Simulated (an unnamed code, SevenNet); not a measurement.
For HgO (P3₁21, No. 152, 6 atoms in the cell; start mp-7826; a measured phase of this formula has another space group), the machine-learned potential SevenNet-0 (trained on PBE and PBE+U data) gives:

| Item | Result |
|---|---|
| lattice constant a | 3.774 Å |
| lattice parameter c | 8.899 Å |

**Question.** What does PBE-D4 in the unnamed code (plane waves, PAW) give for the same quantities?

**Answer.** 
- lattice constant a: 3.661 Å (drops by 3.0 %)
- lattice parameter c: 8.841 Å (shrinks by 0.7 %)

Changes are worked out from the printed values.

Unless a cell is named, each level is at its own relaxed cell (SevenNet-0 18.29, PBE-D4 17.10 Å³/atom).

Levels without +SOC leave out spin–orbit coupling, which shifts energies and cells of such heavy elements.

Caveats: the relaxation could not lower the start's symmetry, so the cell can be a saddle point above a distorted one (SevenNet-0, PBE-D4). The unnamed code's density-functional and Hartree–Fock values are scalar-relativistic unless marked +SOC, with PAW data made under PBE.

A start named mp-… is a Materials Project structure, which need not be a measured phase.

The unnamed code is a program for electronic structure.
